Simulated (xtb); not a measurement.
xtb 6.7.1, GFN2-xTB: Zr(OMe)2(NEtMe)2 (CC[N](C)[Zr]([O]C)([O]C)[N](C)CC), 35 atoms. The geometry is a generated start, not checked to be a minimum at this level.

- method: GFN2-xTB
- --acc: 1 (default)
- --etemp (K): 300 (default)
- detailed input (--input): none: ANC optimiser, Lindh (1995) Hessian, microcycle=20, maxdispl=1.0, hlow=0.01 (default)
- basis functions: 80
- valence electrons: 80

Charge 0 and multiplicity 1 are set for this test and not shown to be the ground state.

The structure is relaxed from this start with --opt LEVEL for the levels crude, sloppy, loose, lax, normal, tight, vtight, extreme, once each. Up to the end of the extreme run atoms move by at most 1.8 Å along an axis.

Question: Choose the cheapest level whose final energy lies within 20 meV of that of extreme.

Answer: normal: 87 cycles against 152, ending 8.7 meV above.

| level | cycles | energy above the extreme run (meV) | gradient norm (eV/Å) |
|---|---|---|---|
| crude | 1 | 71 | 0.093 |
| sloppy | 1 | 71 | 0.093 |
| loose | 1 | 71 | 0.093 |
| lax | 1 | 71 | 0.093 |
| normal | 87 | 8.7 | 0.049 |
| tight | 133 | 0.20 | 0.0077 |
| vtight | 152 | under 0.01 | 0.0018 |
| extreme | 152 | — | 0.0018 |
